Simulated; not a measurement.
Unnamed-code run on LiH (Fm-3m, 2 atoms in the cell): self-consistent single point.

Method of the run: HSE06, PAW files made with PBE (plane waves; the unnamed code).

```
LiH
1.0
    0.00000     2.04919     2.04919
    2.04919     0.00000     2.04919
    2.04919     2.04919     0.00000
Li H
1 1
Cartesian
  0.00000   0.00000   0.00000
  2.04919   2.04919   2.04919
```

Reference input (self-consistent single point, DFT, HSE06, plane waves, PAW files made with PBE): basis.ecutwfc = 420 eV; kpoints.mp_grid.grid = 9 9 9; hamiltonian.xc = hse06; hamiltonian.pseudopotentials = {kind: paw} (the program's default PAW files); scf.occupations.method = fixed. This run's input differs from it in these lines:

Unnamed-code input:
```diff
@@ -13,3 +13,3 @@
   mp_grid:
-    grid: [9, 9, 9]
+    grid: [8, 8, 8]
 hamiltonian:
```

Log, with long lists cut:

```
   [... inner SCF lines left out ...]
SCF 1 stopped early in 3 iterations: F = -221.384179 eV  dr2 = 2.27e-4
Functional: x = pbe(κ = 0.804, μ = 0.2195149727645171) + 0.25 (exact − pbe) at short range (hse, ω = 0.20786987370883472 Å⁻¹), c = pbe(β = 0.06672455060314922); HSE06 as pw.x's `hse` composes it (authors' and Libxc's form: `xc: wpbeh`)
Exchange kernel: α = 0.2500, screened, ω = 0.2079 Å⁻¹, Wigner–Seitz truncation, v(0) = 1046.4450 eV·Å³, q-mesh 8×8×8, nearest image of the exchange supercell L = 23.18 Å, pair-density grid 12×12×12, without the augmentation charges, whose exchange [...]
SCF 2 stopped early in 5 iterations: F = -221.527168 eV  dr2 = 4.89e-7
hybrid outer 1: dexx = +7.090e-4 eV, tail = 1.96e-6 eV
Exchange kernel: α = 0.2500, screened, ω = 0.2079 Å⁻¹, Wigner–Seitz truncation, v(0) = 1046.4450 eV·Å³, q-mesh 8×8×8, nearest image of the exchange supercell L = 23.18 Å, pair-density grid 12×12×12, without the augmentation charges, whose exchange [...]
SCF 3 converged in 3 iterations: F = -221.527179 eV  dr2 = 6.53e-9
hybrid outer 2: dexx = +8.398e-8 eV, tail = 1.35e-8 eV, Δε = 1.73e-3 eV (about 1.63e-4 eV left of the loop's levels)
hybrid SCF converged: 2 outer / 8 inner (+3 warm-up), last move |dexx| = 8.40e-8 eV, tail = 1.35e-8 eV
Stability not checked (fock_operator)
Free energy (F): -221.527179 eV
Frozen-core exchange: fock
Internal energy: -221.527179 eV  (E = F + TS)
E sigma→0 (E₀):  -221.527179 eV
Fermi energy:    -0.313102 eV
--- Forces (eV/Å), atoms counted from 1 ---
  atom   1  Li     0.00000000    -0.00000000     0.00000000
  atom   2  H      0.00000000     0.00000000     0.00000000
--- Stress (GPa, compression-positive) ---
       -2.674417      -0.000000      -0.000000
        0.000000      -2.674417       0.000000
        0.000000      -0.000000      -2.674417
  P = ⅓ Tr σ = -2.6744 GPa (-26.744 kbar)
  The stress holds the Pulay correction. Without it, at fixed plane waves, as pw.x and ABINIT print it: P = -2.7475 GPa
```

The run converged, with 11 iterations in all over 3 SCF loops. Against the reference run the free energy hardly moves (within 1 meV/atom), the pressure hardly changes (-2.68 to -2.67 GPa) and the gap on the mesh goes from 4.299 to 4.007 eV.

The starting cell comes from a database of computed structures (which also holds hypothetical and non-ambient phases and stackings), without a prior relaxation at this level. Its lattice was rescaled by a random factor within 2.5 % of one. The unnamed code's pressure includes its estimate of the finite-basis (Pulay) stress.
